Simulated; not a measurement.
Take Au in the fcc (Cu type) structure (space group Fm-3m, No. 225; a = 4.1573 Å) as the base.

Level of theory: PBE, no spin-orbit coupling, earlier PAW set.

Base values:

* **Lattice parameter a**: 7.856 bohr

Modification: full substitution Au → I, then cell and atoms are relaxed.

Tabulated Pauling electronegativity and covalent radius: Au 2.54, 1.36 Å; I 2.66, 1.39 Å.

Problem. What happens to the lattice parameter a?

Solution. The lattice parameter a rises by 1.963 bohr (7.856 bohr → 9.819 bohr).

Stability against distortions was not tested. As relaxed here, I is a hypothetical phase, not in the database extracts checked. All final runs are without spin polarisation.
